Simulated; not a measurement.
Base system: Hf in the hcp (Mg type) structure (space group P6_3/mmc, No. 194; a = 3.204 Å, c = 5.073 Å; relaxed with 0.1 eV smearing). Axes: x lies along a and z along c of the hexagonal cell.

Method: plane-wave PAW DFT at the PBE level (unnamed code 420 eV), no SOC.

Before the change:

Shortest interatomic distance: 3.139 Å
Pressure: 0.0 GPa
Band gap: zero

The change: uniaxial strain ε_zz = +2.50 %, all other strain components held at zero; the atoms relax in the strained cell.

**Question.** How does this affect the shortest interatomic distance?

**Answer.** The shortest interatomic distance goes up by 0.0514 Å, from 3.139 Å to 3.191 Å.

**Question.** Predict the new energy relative to the base.

**Answer.** The energy goes up by 8.1 meV/atom.

**Question.** Predict the new pressure.

**Answer.** The pressure (mean of the normal stresses, compression positive) goes from zero to -2.6 GPa.

**Question.** Estimate the effect on the band gap.

**Answer.** The band gap stays zero.

Stability against distortions was not tested. The final runs are not spin-polarised.
